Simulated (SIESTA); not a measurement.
A working SIESTA input for HfC (P1, 2 atoms in the cell) (DFT, GGA revPBE, numerical atomic orbitals DZP, PseudoDojo PBE standard norm-conserving potentials (rewritten from UPF to PSML)):

```
# files in the folder: Hf.psml C.psml (PseudoDojo PBE standard)
SystemName  HfC
SystemLabel hfc

NumberOfAtoms                2
NumberOfSpecies              2
%block ChemicalSpeciesLabel
  1 72 Hf
  2 6 C
%endblock ChemicalSpeciesLabel
LatticeConstant              1.0 Ang
%block LatticeVectors
     0.000000000    2.317140000    2.317140000
     2.317140000    0.000000000    2.317140000
     2.317140000    2.317140000    0.000000000
%endblock LatticeVectors
AtomicCoordinatesFormat      Fractional
%block AtomicCoordinatesAndAtomicSpecies
     0.005350000   -0.004365000   -0.004921000  1
     0.494650000    0.504365000    0.504921000  2
%endblock AtomicCoordinatesAndAtomicSpecies

XC.functional                GGA
XC.authors                   revPBE
PAO.BasisSize                DZP
PAO.EnergyShift              0.01 Ry
MeshCutoff                   300 Ry
%block kgrid.MonkhorstPack
   10   0   0  0.0
    0  10   0  0.0
    0   0  10  0.0
%endblock kgrid.MonkhorstPack
OccupationFunction           FD
ElectronicTemperature        0.1 eV

MaxSCFIterations             150
SCF.Mixer.Method             Broyden
SCF.Mixer.Weight             0.25
SCF.Mixer.History            8
SCF.DM.Tolerance             1.0E-04
Diag.ParallelOverK           true
WriteForces                  true
```

The run converged in 11 iterations: free energy E − TS -1700.5950 eV; Fermi level (on the code's own zero) -4.55 eV; pressure 4.90 GPa; largest force (vector length) 0.369 eV/Å. Each of these slips is then made, one at a time:

(1)
```diff
-%block kgrid.MonkhorstPack
-   10   0   0  0.0
-    0  10   0  0.0
-    0   0  10  0.0
-%endblock kgrid.MonkhorstPack
```

(2)
```diff
-MeshCutoff                   300 Ry
+MeshCutoff                   300
```

(3)
```diff
-PAO.BasisSize                DZP
+PAO.BasisSize                6-31G
```

Task: How does each altered input end?

Result: 
(1) A single k-point for a small cell. The run converged in 21 iterations without an error; against the sound input the free energy goes up by 9.93 eV/atom, the pressure goes from 4.90 to 115.5 GPa and the largest force goes from 0.369 to 16.77 eV/Å.

(2) An energy without its unit. The program stopped before any SCF iteration.

(3) A value that the program does not know. The program stopped before any SCF iteration.

The starting cell comes from a database of computed structures (which also holds hypothetical and non-ambient phases and stackings), without a prior relaxation at this level. Its atoms were displaced at random from the sites of space group no. 225. Values carry the incompleteness of an atom-centred basis. In the base run, with a pressure of about 5 GPa the cell is away from its equilibrium volume at this level.

Left out of this page: 3 runs of the series outside the window shown, repeating another row's setting, or not comparable.
